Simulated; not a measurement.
Base system: CuI in the zinc blende structure (space group F-43m, No. 216; a = 6.079 Å). Axes: x, y, z lie along the cube axes.

The values are results of plane-wave PAW DFT at the PBE level (unnamed code 420 eV), without spin-orbit coupling, not measurements.

Before the change:

| Quantity | Result |
|---|---|
| Band gap | 1.10 eV |
| Smallest direct gap | 1.10 eV |
| Shortest interatomic distance | 2.632 Å |

Perturbation: a free-standing slab of 1 layer (2 atoms, 2 a layer) is cut normal to [110], with 15 Å of vacuum and the in-plane cell held at bulk.

**Question.** Predict the new band gap.

**Answer.** The band gap grows by 1.26 eV, from 1.10 eV to 2.36 eV.

**Question.** What happens to the smallest direct gap?

**Answer.** The smallest direct gap grows by 1.27 eV (1.10 eV → 2.37 eV).

**Question.** Estimate the effect on the gap character.

**Answer.** The gap character comes out as indirect, Z → Γ.

**Question.** Estimate the effect on the shortest interatomic distance.

**Answer.** The shortest interatomic distance drops by 0.240 Å, from 2.632 Å to 2.392 Å.

With I present, leaving out spin-orbit coupling can change the band edges. Stability against distortions was not tested. All final runs are without spin polarisation. k-point labels follow each cell's own Brillouin zone.
